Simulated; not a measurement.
**Stackings of TaS2-1T on TaS2-1T**

Shifts are of the upper layer in fractions of its own cell; each row is held in its registry by symmetry or ends near it. The vacuum step is the top level less the bottom one. The spacing is between the facing S planes. Both sheets are undistorted 1×1 cells with the in-plane lattice held fixed, so the charge-density wave that 1T-TaS2 forms at low temperature is left out.

Level used: PBE+D3(BJ) (plane waves to 420 eV, PAW). No spin–orbit coupling; the runs are not spin-polarised. A dipole correction is on.

```tsv
registry and contact	space group	spacing (Å)	energy over the lowest (meV/Å²)	vacuum step (eV)
antiparallel, no shift; facing S atop S	P-6m2	3.27	10.7	0.00
antiparallel, shifted by (1/3,2/3); facing atoms over hollows or bridges	P3m1	2.82	1.9	+0.01
parallel, no shift; facing atoms over hollows or bridges	P-3m1	…	0.0	0.00
parallel, shifted by (1/3,2/3); facing atoms over hollows or bridges	P-3m1	2.88	3.3	0.00
parallel, shifted by (2/3,1/3); facing S atop S	P-3m1	3.28	10.7	0.00
```

Task: Some entries are withheld; supply them.

Result: 
- parallel, no shift; facing atoms over hollows or bridges, spacing (Å): 2.72
